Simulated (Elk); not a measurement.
Several settings converged on W (Im-3m, 1 atom in the cell)

```
CELL_PARAMETERS angstrom
     -1.57210     1.57210     1.57210
      1.57210    -1.57210     1.57210
      1.57210     1.57210    -1.57210
ATOMIC_POSITIONS crystal
  W  0.00000 0.00000 0.00000
```

Base method: PBE, all-electron FP-LAPW, Elk's shipped species files, APW+lo basis with extra local orbitals run with Elk.

Base settings: xctype = 20; rgkmax = 8; stype = 3; swidth = 0.00367493 Ha; ngridk = 7 7 7; gmaxvr = 14 1/bohr; nxlo = 2; lorbcnd = true; rmtscf = 0.86; lmaxi = 2.

**The k-point mesh at a smearing width of 0.02 eV**

In this ladder: swidth = 0.000734986 Ha.

Only quantities that move along the ladder and can be compared are tabulated.

| ngridk | free energy less the last step's (meV/atom) |
|---|---|
| 5 5 5 | -50.58 |
| 6 6 6 | -52.53 |
| 8 8 8 | -1.01 |
| 9 9 9 | -11.24 |
| 11 11 11 | 21.02 |
| 13 13 13 | -15.05 |
| 16 16 16 | -4.44 |
| 24 24 24 | -2.22 |
| 29 29 29 | 0.00 |

State of the free energy at the end of the ladder: still drifting one way, by 4.4 meV/atom over the last two steps, so the last step is no safe reference.

**The width of Fermi-Dirac smearing**

In this ladder: ngridk = 12 12 12.

Narrow widths need finer meshes than wide ones, so the last steps can hold mesh noise.

Only quantities that move along the ladder and can be compared are tabulated; pressure and forces are left out, as mesh noise rules them at narrow widths.

```tsv
swidth	free energy less the last step's (meV/atom)	energy extrapolated to zero width less the last step's (meV/atom)
0.0367493 Ha	-1146.54	187.58
0.0183747 Ha	-222.43	34.58
0.0110248 Ha	-71.11	2.67
0.00734986 Ha	-30.35	-1.24
0.00367493 Ha	-6.69	-0.93
0.00183747 Ha	0.00	0.00
```

State of the energy extrapolated to zero width at the end of the ladder: still drifting one way, by 1.2 meV/atom over the last two steps, so the last step is no safe reference.

Widest swidth that holds the free energy within 5 meV/atom: not settled: the last two steps still differ by 6.7 meV/atom, over half the tolerance, so the ladder does not show it.

The extrapolation to zero width removes most of the smearing's effect on the energy.

**The number of bands**

The mesh stays at the base's, so the ladder's end is converged at best in this setting alone.

Only quantities that move along the ladder and can be compared are tabulated.

```csv
nempty,free energy less the last step's (meV/atom)
1 per atom,8.71
2 per atom,-0.01
3 per atom,0.00
5 per atom,0.00
9 per atom,0.00
15 per atom,0.00
31 per atom,0.00
```

Coarsest nempty that holds the free energy within 5 meV/atom of the last step, with all finer ones: 2 per atom; the step before is off by 8.7 meV/atom.

On the base run: the starting cell has typed, rounded lattice constants, without a prior relaxation at this level. Its lattice was rescaled by up to half a per cent. Spin polarisation is off. Values depend on the basis (sphere radii, cutoffs, local orbitals), which need not be converged.

Left out of this page: 2 runs of the series outside the window shown, repeating another row's setting, or not comparable.
